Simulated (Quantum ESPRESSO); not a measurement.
# A self-consistent single point of SnTe2Pd6 (I4mm, 9 atoms in the cell) with Quantum ESPRESSO

Method: PBEsol, PSlibrary PAW (PBE) pseudopotentials (plane waves; Quantum ESPRESSO).

The input file:

```fortran
&control
 calculation = 'scf',
 prefix = 'Sn(TePd3)2',
 outdir = './tmp/',
 pseudo_dir = './',
 tprnfor = .true.,
 tstress = .true.,
/
&system
 ibrav = 7,
 A = 4.046180000,
 C = 20.785882000,
 nat = 9,
 ntyp = 3,
 ecutwfc = 55,
 ecutrho = 660,
 occupations = 'smearing',
 smearing = 'marzari-vanderbilt',
 degauss = 0.0099958,
 input_dft = 'pbesol',
/
&electrons
 conv_thr = 1e-10,
 mixing_beta = 0.4,
/
ATOMIC_SPECIES
Sn   118.7100  Sn.pbe-dn-kjpaw_psl.1.0.0.UPF
Te   127.6000  Te.pbe-n-kjpaw_psl.1.0.0.UPF
Pd   106.4200  Pd.pbe-n-kjpaw_psl.1.0.0.UPF
ATOMIC_POSITIONS crystal
Sn    0.000000000    0.999800000    0.999800000
Te    0.000000000    0.676870000    0.676870000
Te    0.000000000    0.318250000    0.318250000
Pd   -0.500000000    0.406410000    0.906410000
Pd   -0.500000000    0.906410000    0.406410000
Pd   -0.500000000    0.595840000    0.095840000
Pd   -0.500000000    0.095840000    0.595840000
Pd    0.000000000    0.501240000    0.501240000
Pd    0.000000000    0.801950000    0.801950000
K_POINTS automatic
6 6 6  0 0 0
```

Log, with long lists cut:

```
     file Sn.pbe-dn-kjpaw_psl.1.0.0.UPF: wavefunction(s)  5S 5P 4D renormalized
     file Te.pbe-n-kjpaw_psl.1.0.0.UPF: wavefunction(s)  5S 5P renormalized
     file Pd.pbe-n-kjpaw_psl.1.0.0.UPF: wavefunction(s)  5S 4D renormalized
     G-vector sticks info
     --------------------
     sticks:   dense  smooth     PW     G-vecs:    dense   smooth      PW
     Sum        8053    2677    863               328853    63233   11437

     bravais-lattice index     =            7
     lattice parameter (alat)  =       7.6462  a.u.
     unit-cell volume          =    1148.2209 (a.u.)^3
     number of atoms/cell      =            9
     number of atomic types    =            3
     number of electrons       =        86.00
     number of Kohn-Sham states=           52
     kinetic-energy cutoff     =      55.0000  Ry
     charge density cutoff     =     660.0000  Ry
     scf convergence threshold =      1.0E-10
     mixing beta               =       0.4000
     number of iterations used =            8  plain     mixing
     Exchange-correlation= PBESOL
                           (   1   4  10   8   0   0   0)

     crystal axes: (cart. coord. in units of alat)
               a(1) = (   0.500000  -0.500000   2.568581 )
               a(2) = (   0.500000   0.500000   2.568581 )
               a(3) = (  -0.500000  -0.500000   2.568581 )

     reciprocal axes: (cart. coord. in units 2 pi/alat)
               b(1) = (  1.000000 -1.000000  0.000000 )
               b(2) = (  0.000000  1.000000  0.194660 )
               b(3) = ( -1.000000  0.000000  0.194660 )

     ./Sn.pbe-dn-kjpaw_psl.1.0.0.UPF
     Pseudo is Projector augmented-wave + core cor, Zval = 14.0
     Shape of augmentation charge: PSQ
     Using radial grid of 1243 points,  6 beta functions with:
     Q(r) pseudized with 0 coefficients

     ./Te.pbe-n-kjpaw_psl.1.0.0.UPF
     Pseudo is Projector augmented-wave + core cor, Zval =  6.0
     Shape of augmentation charge: PSQ
     Using radial grid of 1245 points,  6 beta functions with:
     Q(r) pseudized with 0 coefficients

     ./Pd.pbe-n-kjpaw_psl.1.0.0.UPF
     Pseudo is Projector augmented-wave + core cor, Zval = 10.0
     Shape of augmentation charge: PSQ
     Using radial grid of 1235 points,  6 beta functions with:
     Q(r) pseudized with 0 coefficients

     atomic species   valence    mass     pseudopotential
     Sn               14.00   118.71000     Sn( 1.00)
     Te                6.00   127.60000     Te( 1.00)
     Pd               10.00   106.42000     Pd( 1.00)

      8 Sym. Ops. (no inversion) found

   Cartesian axes

     site n.     atom                  positions (alat units)
         1        Sn     tau(   1) = (   0.0000000   0.0000000   5.1361345  )
         2        Te     tau(   2) = (   0.0000000   0.0000000   3.4771908  )
         3        Te     tau(   3) = (   0.0000000   0.0000000   1.6349018  )
         4        Pd     tau(   4) = (  -0.5000000  -0.0000000   2.0877940  )
         5        Pd     tau(   5) = (   0.0000000   0.5000000   2.0877940  )
         6        Pd     tau(   6) = (   0.0000000   0.5000000   0.4923456  )
         7        Pd     tau(   7) = (  -0.5000000   0.0000000   0.4923456  )
         8        Pd     tau(   8) = (   0.0000000   0.0000000   2.5749511  )
         9        Pd     tau(   9) = (   0.0000000   0.0000000   4.1197470  )

     number of k points=    30  Marzari-Vanderbilt smearing, width (Ry)=  0.0100
                       cart. coord. in units 2pi/alat
        k(    1) = (   0.0000000   0.0000000   0.0000000), wk =   0.0092593
        k(    2) = (  -0.1666667   0.0000000   0.0324433), wk =   0.0740741
        k(    3) = (  -0.3333333   0.0000000   0.0648867), wk =   0.0740741
   [... 27 lines left out ...]

     Dense  grid:   328853 G-vectors     FFT dimensions: ( 180, 180, 180)

     Smooth grid:    63233 G-vectors     FFT dimensions: ( 100, 100, 100)

     Initial potential from superposition of free atoms

     starting charge      85.9949, renormalised to      86.0000

     Self-consistent Calculation

     iteration #  1     ecut=    55.00 Ry     beta= 0.40
     Davidson diagonalization with overlap
     ethr =  1.00E-02,  avg # of iterations =  4.5

     Threshold (ethr) on eigenvalues was too large:
     Diagonalizing with lowered threshold

     Davidson diagonalization with overlap
     ethr =  4.26E-04,  avg # of iterations =  2.7

     total energy              =   -3107.80555401 Ry
     estimated scf accuracy    <       0.44989407 Ry

     iteration #  2     ecut=    55.00 Ry     beta= 0.40
     Davidson diagonalization with overlap
     ethr =  5.23E-04,  avg # of iterations =  6.4

     total energy              =   -3107.62194398 Ry
     estimated scf accuracy    <       3.51336111 Ry

     iteration #  3     ecut=    55.00 Ry     beta= 0.40
     Davidson diagonalization with overlap
     ethr =  5.23E-04,  avg # of iterations =  3.3

     total energy              =   -3107.89505847 Ry
     estimated scf accuracy    <       0.40065169 Ry

   [... 12 blocks of this kind left out ...]

     iteration # 16     ecut=    55.00 Ry     beta= 0.40
     Davidson diagonalization with overlap
     ethr =  4.98E-12,  avg # of iterations =  1.1

     total energy              =   -3107.94101775 Ry
     estimated scf accuracy    <          1.1E-10 Ry

     iteration # 17     ecut=    55.00 Ry     beta= 0.40
     Davidson diagonalization with overlap
     ethr =  1.23E-13,  avg # of iterations =  3.3

     End of self-consistent calculation

          k = 0.0000 0.0000 0.0000 (  7879 PWs)   bands (ev):

    -9.5376  -9.5235  -9.5121  -9.5121  -9.5010  -0.8558  -0.2890   2.2614
     5.4702   5.9846   6.8162   7.0397   7.0397   7.1241   7.1241   7.3691
     7.5419   7.5631   7.6715   8.5802   8.9785   9.0338   9.0338   9.2436
     9.2618   9.2618   9.3247   9.3247   9.3605   9.5572   9.9379   9.9493
     9.9493  10.0176  10.1906  10.4253  10.5942  10.7488  11.3082  11.3082
    11.3253  11.4845  12.2971  12.2971  12.3167  13.8425  14.4243  14.4243
    15.7907  16.5550  17.0844  17.9760

          k =-0.1667 0.0000 0.0324 (  7864 PWs)   bands (ev):

    -9.5318  -9.5219  -9.5132  -9.5118  -9.4972  -0.7099  -0.2081   2.4700
     5.6390   6.1627   6.7759   6.9777   7.0048   7.0797   7.1403   7.4242
     7.5660   7.6529   7.7293   8.1765   8.5146   8.7893   8.8669   8.9414
     9.0182   9.1174   9.1410   9.4891   9.6306   9.7075   9.7749   9.9613
    10.0373  10.1697  10.3126  10.4194  10.5628  10.6797  10.7450  10.9368
    11.1578  11.4306  12.0363  12.6032  12.8061  13.2707  14.7444  15.0123
    16.1884  16.5725  16.9619  17.9895

   [... 28 blocks of this kind left out ...]

     the Fermi energy is    12.0871 ev

!    total energy              =   -3107.94101775 Ry
     estimated scf accuracy    <          2.1E-11 Ry
     smearing contrib. (-TS)   =      -0.00030930 Ry
     internal energy E=F+TS    =   -3107.94070845 Ry

     The total energy is F=E-TS. E is the sum of the following terms:
     one-electron contribution =    -221.62133803 Ry
     hartree contribution      =     205.02545951 Ry
     xc contribution           =    -209.82027221 Ry
     ewald contribution        =    -379.71666491 Ry
     one-center paw contrib.   =   -2501.80789282 Ry

     convergence has been achieved in  17 iterations

     Forces acting on atoms (cartesian axes, Ry/au):

     atom    1 type  1   force =     0.00000000    0.00000000   -0.00040311
     atom    2 type  2   force =     0.00000000    0.00000000    0.00409181
     atom    3 type  2   force =    -0.00000000    0.00000000   -0.00294123
     atom    4 type  3   force =     0.00000000    0.00000000   -0.00022986
     atom    5 type  3   force =     0.00000000   -0.00000000   -0.00022986
     atom    6 type  3   force =    -0.00000000   -0.00000000   -0.00258307
     atom    7 type  3   force =     0.00000000   -0.00000000   -0.00258307
     atom    8 type  3   force =    -0.00000000    0.00000000    0.00177897
     atom    9 type  3   force =     0.00000000   -0.00000000    0.00309942

     Total force =     0.007196     Total SCF correction =     0.000014

          total   stress  (Ry/bohr**3)                   (kbar)     P=      -23.76
  -0.00016449   0.00000000   0.00000000          -24.20        0.00        0.00
   0.00000000  -0.00016449  -0.00000000            0.00      -24.20       -0.00
  -0.00000000   0.00000000  -0.00015561           -0.00        0.00      -22.89

   JOB DONE.
```

The run converged in 17 iterations.

The starting cell comes from a database of computed structures (which also holds hypothetical and non-ambient phases and stackings), without a prior relaxation at this level. Its lattice was rescaled by a random factor within 2.5 % of one. Spin polarisation is off.

Cost on one core of a shared machine: roughly 40 min.
